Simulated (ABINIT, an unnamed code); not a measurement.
An unnamed-code input for a self-consistent single point of Zr₃Sn (Pm-3n, 8 atoms in the cell) (DFT, LDA (PW92), plane waves, PAW files made with PBE):

Unnamed-code input:
```yaml
# Zr3Sn
crystal:
  lattice:
    - [5.576714, 0.000000, 0.000000]
    - [0.000000, 5.576714, 0.000000]
    - [0.000000, 0.000000, 5.576714]
  atoms:
    - { symbol: Zr, position: [0.500000, 0.250000, 0.000000] }
    - { symbol: Zr, position: [0.500000, 0.750000, 0.000000] }
    - { symbol: Zr, position: [0.250000, 0.000000, 0.500000] }
    - { symbol: Zr, position: [0.750000, 0.000000, 0.500000] }
    - { symbol: Zr, position: [0.000000, 0.500000, 0.250000] }
    - { symbol: Zr, position: [0.000000, 0.500000, 0.750000] }
    - { symbol: Sn, position: [0.500000, 0.500000, 0.500000] }
    - { symbol: Sn, position: [0.000000, 0.000000, 0.000000] }
kpoints:
  mp_grid: { grid: [5, 5, 5] }
hamiltonian:
  xc: lda
  pseudopotentials: { paw: { folder: ./paw }, kind: paw }
scf:
  occupations: { method: fermi_dirac, width: 0.0073 Ry }
output:
  forces: true
  eigenvalues: true
  stress: true
```

Problem. Write the same calculation as an input for ABINIT.

Solution. This is the input that was run; spellings and numerical settings could be chosen otherwise.

```
# Zr3Sn, PseudoDojo nc-sr-04 LDA standard
pp_dirpath "./"
pseudos "Zr.upf, Sn.upf"
acell 3*1.0 Angstrom
rprim
         5.5767140000    0.0000000000    0.0000000000
         0.0000000000    5.5767140000    0.0000000000
         0.0000000000    0.0000000000    5.5767140000
natom 8
ntypat 2
znucl 40 50
typat 1 1 1 1 1 1 2 2
xcart
         2.7883570000    1.3941785000    0.0000000000
         2.7883570000    4.1825355000    0.0000000000
         1.3941785000    0.0000000000    2.7883570000
         4.1825355000    0.0000000000    2.7883570000
         0.0000000000    2.7883570000    1.3941785000
         0.0000000000    2.7883570000    4.1825355000
         2.7883570000    2.7883570000    2.7883570000
         0.0000000000    0.0000000000    0.0000000000
      Angstrom
ecut 72 Ry
ixc 7
occopt 3
tsmear 0.1 eV
nband 63
kptopt 1
ngkpt 5 5 5
nshiftk 1
shiftk 0 0 0
nstep 80
tolvrs 1.0e-11
prtwf 0
prtden 0
```

Basis, cutoffs, solver keys and any potentials are the target program's own. This input uses DFT, LDA (PW92), plane waves, norm-conserving pseudopotentials (PseudoDojo nc-sr-04 LDA standard). LDA parametrisations can differ slightly between programs. The width in Ry is rounded to four decimals. Both were run: pressure -3.42 GPa in the unnamed code and -3.34 in ABINIT. The unnamed code's pressure is the one without its finite-basis correction.

On ABINIT: the starting cell comes from a database of computed structures (which also holds hypothetical and non-ambient phases and stackings), without a prior relaxation at this level. Its lattice was rescaled by a random factor within 2.5 % of one. With a pressure of about -3 GPa the cell is away from its equilibrium volume at this level.

On the unnamed code: the starting cell comes from a database of computed structures (which also holds hypothetical and non-ambient phases and stackings), without a prior relaxation at this level. Its lattice was rescaled by a random factor within 2.5 % of one. With a pressure of about -3 GPa the cell is away from its equilibrium volume at this level.
